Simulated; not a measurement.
# CdTe, response to strain

The reference is CdTe in the zinc blende structure (space group F-43m, No. 216; a = 6.558 Å). Axes: x, y, z lie along the cube axes.

Strains are applied to the cell and any free atomic positions relax; under biaxial strain the out-of-plane vector relaxes too.

All numbers come from r2SCAN, no spin-orbit coupling.

Candidates:
(a) biaxial strain +1.25 %, plane normal [111], relaxed out of plane
(b) biaxial strain +2.08 %, plane normal [111], relaxed out of plane
(c) biaxial strain +0.83 %, plane normal [111], relaxed out of plane
(d) biaxial strain +1.67 %, plane normal [111], relaxed out of plane
(e) biaxial strain +0.42 %, plane normal [111], relaxed out of plane

Notes on the quantities. energy relative to the base: free energy F.

### Question
Order them by energy relative to the base, lowest first.

### Answer
(e) biaxial strain +0.42 %, plane normal [111], relaxed out of plane (+0.3 meV/atom), (c) biaxial strain +0.83 %, plane normal [111], relaxed out of plane (+1.1 meV/atom), (a) biaxial strain +1.25 %, plane normal [111], relaxed out of plane (+2.4 meV/atom), (d) biaxial strain +1.67 %, plane normal [111], relaxed out of plane (+4.3 meV/atom), (b) biaxial strain +2.08 %, plane normal [111], relaxed out of plane (+6.7 meV/atom)

No phonon test of stability was made.
